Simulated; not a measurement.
# Point defect Al on the Sc site (Al_Sc) in Al3Sc (Pm-3m)

Method: PBE, PAW (plane waves to 420 eV). Details: 32-site cell; 5×5×5 Γ-centred k-points; start: the Sc site; energies good to tenths of an eV; the relaxation kept the symmetry of the starting site.

Neighbours after relaxation, in Å: of the Al atom: Al 2.87, Al 2.87, Al 2.87, Al 2.87, Al 2.87, Al 2.87, Al 2.87, Al 2.87 (the shell may go on).

Formation energies E_f are those of the neutral cell. Chemical conditions: Al-rich (Δμ(Al) = 0.00 eV, Δμ(Sc) = -1.81 eV; only phases computed here count, gases as isolated molecules at 0 K); Sc-rich (Δμ(Al) = -0.36 eV, Δμ(Sc) = -0.72 eV, bounded by ScAl2 (Fd-3m); only phases computed here count, gases as isolated molecules at 0 K). Reference phases: Al: fcc Al, Sc: hcp Sc.

```json
[
 {"charge": "0", "moment (μB)": "not spin-polarised", "point group": "Oh", "largest move off a lattice site (Å)": "0.04", "E_f, Al-rich (eV)": "0.73", "E_f, Sc-rich (eV)": "2.18"}
]
```

Point groups are those of the whole cell at tolerances of 0.03 and 0.1 Å ("near" where only the looser one holds); none is given for unsettled states.

All states together cost about 3 core-minutes (a rough figure).
